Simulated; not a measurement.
Related cells compared by their band gap.

Cell A: a sheet of composition P2, 2 atoms, hexagonal cell of 3.88 Å (13.0 Å²), symmetry P6/mmm, 0.0 Å thick under 16 Å of vacuum, in-plane vectors relaxed; planes from bottom to top: P2, all atoms in one plane; a hypothetical model cell, held flat by symmetry and higher in energy than the buckled sheet of cell B; spin state with PBE: run without spin, k-point mesh 12×12×1.
```xyz
2
Lattice="3.8816 0.0000 0.0000 -1.9408 3.3616 0.0000 0.0000 0.0000 16.0000" Properties=species:S:1:pos:R:3 pbc="T T T"
P      0.0000     2.2411     8.0000
P      1.9408     1.1205     8.0000
```

Cell B: a sheet of composition P2, 2 atoms, hexagonal cell of 3.28 Å (9.3 Å²), symmetry P-3m1, 1.2 Å thick under 16 Å of vacuum, in-plane vectors relaxed; planes from bottom to top: P × 2; a model cell; spin state with PBE: run without spin, k-point mesh 12×12×1.
```
P
1.0
    3.27953     0.00000     0.00000
   -1.63976     2.84015     0.00000
    0.00000     0.00000    17.24000
P
2
Direct
  0.33333   0.66667   0.53603
  0.66667   0.33333   0.46397
```

Plane-wave PAW calculations with the program, its PAW set soft_1, cutoff 420 eV. The structures are at rest with PBE. Neutral cells; Fermi-Dirac smearing of at most 0.05 eV in the solids, energies taken to zero width. A dispersion term ran beside these levels; it doesn't touch the electrons. Gaps are highest filled to lowest empty Kohn-Sham level on the run's k-point mesh, states of defects and surfaces included; edges off the mesh make the true gap smaller, and under 0.08 eV counts as none.

Problem. What does PBE give for the band gap of each cell (eV)?

Solution. 
```json
[
 {"system": "A", "PBE": "none"},
 {"system": "B", "PBE": "1.93"}
]
```

With PBE the value of B exceeds that of A by 1.93 eV.
